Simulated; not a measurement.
## PBE against PBEsol: Ir, uniaxial strain ε_xx = +5.96 %

The parent structure is Ir in the fcc (Cu type) structure (space group Fm-3m, No. 225; a = 3.871 Å; relaxed with 0.1 eV smearing). Axes: x, y, z lie along the cube axes.

(Cell as relaxed with PBE.)

Levels (PAW, earlier PAW set): PBE (420 eV, without spin-orbit coupling); PBEsol (420 eV, scalar-relativistic without spin-orbit coupling).

Each level relaxes its own structure.

```
base                      PBE    PBEsol
-------------------  --------  --------
volume per atom      14.50 Å³  14.06 Å³
lattice parameter a   3.871 Å   3.831 Å
band gap                 zero      zero
```

Modification: uniaxial strain ε_xx = +5.96 %, all other strain components held at zero; the atoms relax in the strained cell.

| quantity | PBE | PBEsol |
|---|---|---|
| pressure (mean of the normal stresses, compression positive) | -16.6 GPa | ? |
| shortest interatomic distance | 2.737 Å | ? |
| energy relative to the base (free energy F) | +82 meV/atom | ? |

Question: Given the PBE results, estimate those of PBEsol.

Answer: 
- pressure (mean of the normal stresses, compression positive), PBEsol: -18.5 GPa
- shortest interatomic distance, PBEsol: 2.709 Å
- energy relative to the base (free energy F), PBEsol: +88 meV/atom

PBE's pressure lies 1.9 GPa above PBEsol's; PBE's shortest interatomic distance lies 0.0285 Å above PBEsol's (1.1 %); PBE's energy relative to the base lies 6.0 meV/atom below PBEsol's. Neither level is exact; PBEsol is the comparison here, not a measurement.

Whether these cells are dynamically stable was not tested. All final runs are without spin polarisation.
